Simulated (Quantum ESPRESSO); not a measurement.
Quantum ESPRESSO 7.5, DFT, PBE, plane waves, SSSP 1.1.2 efficiency PBE: MoS2 sheet, 2x2, atoms displaced (Mo4S8), 12 atoms. Basis and mesh were picked for this test and aren't claimed converged.

```
Item                                                      Value
----------------------------  ---------------------------------
cell                          6.32, 6.32, 13.13 Å; 90, 90, 120°
distance to the nearest atom                     2.09 to 2.49 Å
task                                                        scf
k mesh                                                    3×3×1
ecutwfc                                                   45 Ry
ecutrho                                                  360 Ry
occupations                                               fixed
conv_thr                                             1.2e-08 Ry
tprnfor                                                    true
tstress                                                   false
k-point pools (-nk)                                           2
diagonalization                                 david (default)
mixing_ndim                                         8 (default)
k-points computed                                             5
bands                                                        52
electrons                                                   104
G-vectors of the density                                 353435
FFT grid                                              75×75×150
```

Settings of this run: mixing_mode = TF, mixing_beta = 0.2; 8 ranks.

```
SCF iteration  band solver's avg # of iterations (first pass)  estimated scf accuracy (Ry)
-------------  ----------------------------------------------  ---------------------------
1                                                         2.0                   0.54727396
2                                                         1.0                   0.47231641
3                                                         3.4                   0.11906795
4                                                         2.2                   0.05027732
5                                                         1.2                   0.04579244
6                                                         5.8                   0.06348567
7                                                         1.0                   0.06272466
8                                                         1.4                   0.04683756
9                                                         6.4                   0.04095307
10                                                        1.0                   0.03906249
11                                                        9.0                   0.06987131
12                                                        1.0                   0.06516239
13                                                        1.0                   0.07215181
14                                                        1.0                   0.08998975
…                                                           …                            …
35                                                        5.6                   0.00048459
36                                                        5.8                   0.00015602
37                                                        5.6                   0.00015943
38                                                        2.8                   0.00007339
39                                                        5.8                   0.00001865
40                                                        2.6                   0.00001704
41                                                        7.2                   0.00001406
42                                                        1.0                   0.00001040
…                                                           …                            …
61                                                        2.4                   0.00000023
62                                                        1.2                   0.00000027
63                                                        6.0                   0.00000020
64                                                        1.4                   0.00000016
65                                                        2.2                   0.00000011
66                                                        3.0                   0.00000005
67                                                        5.0                   0.00000002
68                                                        2.0                   0.00000001
```

It converged after 68 SCF iterations.

Problem. Which change of one setting makes this cycle converge in far fewer steps?

Solution. This is not unique; one that fits is mixing_mode = plain (23 SCF iterations), all else kept. The other changes of this size gave: mixing_beta = 1 (28); mixing_beta = 0.7 (37); mixing_beta = 0.4 (39); mixing_mode = local-TF (61); mixing_beta = 0.1 (not converged). The first change moves the result by: energy equal as printed, forces (largest component) 0.26 meV/Å. Counts are of single runs.
